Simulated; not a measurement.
Abridged output:

```
Relaxation: its limit of steps is 50 (relax.max_steps)
Pseudopotential: W, paw, valence charge 14
Crystal: 1 atoms, lattice volume = 16.217 Å³
Basis set: ecut = 420 eV, 321 PW (Γ), exchange–correlation on 40×40×40 points (8 copies of the dense FFT grid, shifted against one another)
Bands: 11, of which v1, the nominal top of the filled ones, is band 7 counted from 1 (6 counted from 0)
Symmetry: 16 space group operations
k-points: 1800 of 24389
Functional: x = pbe(κ = 0.804, μ = 0.2195149727645171), c = pbe(β = 0.06672455060314922)
SCF iter   1: F=—  HF=-10384.830000 eV  |F-HF|=—  |Δ(HF+E_count)|=         —  Δρ=1.54e-3  dr2=1.34e-4  ethr=1.77e-3  ⟨swp⟩=5.0  Hψ=103920  notcnv=0
SCF iter   2: F=—  HF=-10384.829775 eV  |F-HF|=—  |Δ(HF+E_count)|=   2.25e-4  Δρ=7.92e-4  dr2=3.06e-5  ethr=9.56e-7  ⟨swp⟩=2.3  Hψ=45234  notcnv=0
SCF 1 converged in 7 iterations: F = -10384.829803 eV  dr2 = 3.27e-11
relax step   1: F+E_penalty+E_count = -10384.82980323 eV  Δ(F+E_penalty+E_count) = +0.000e0 eV  max|allowed force component| = 0.000e0 eV/Å  Δτ_max = 0.0000 Å  (7 SCF iters, accepted)
SCF converged after 7 iterations
Free energy (F): -10384.829803 eV
Internal energy: -10384.813773 eV  (E = F + TS)
E sigma→0 (E₀):  -10384.821788 eV
Entropy (-TS):   -0.016030 eV (-16.030 meV/atom)
Fermi energy:    22.045281 eV
--- Forces (eV/Å), atoms counted from 1 ---
  atom   1  W      0.00000000     0.00000000    -0.00000000
--- Stress (GPa, compression-positive) ---
       -0.983855      -0.000000       0.000000
       -0.000000      -0.983855       0.000000
        0.000000       0.000000      -2.503343
  P = ⅓ Tr σ = -1.4904 GPa (-14.904 kbar)
--- Relaxed structure (1 steps of the walk, 1 accepted, 0 SCFs on fresh bases) ---
  atoms:
    - { symbol: W, position: [0.0, 0.0, 0.0] }
```

Problem. What was computed, and what are the main results?

Solution. W, 1 atom in the cell, with PBE, no spin-orbit coupling. The last SCF converged to F = -10384.829803 eV, or -10384.8298 eV per atom, at a pressure of -1.49 GPa. The total energy compares only with runs of the same code, potentials and settings.

The cells carry an imposed strain or load. Whether these cells are dynamically stable was not tested. All final runs are without spin polarisation. The cell was made from W in the bcc (W type) structure (space group Im-3m, No. 229) by this change: uniaxial strain ε_zz = +0.50 %.

Keys are those of the program.
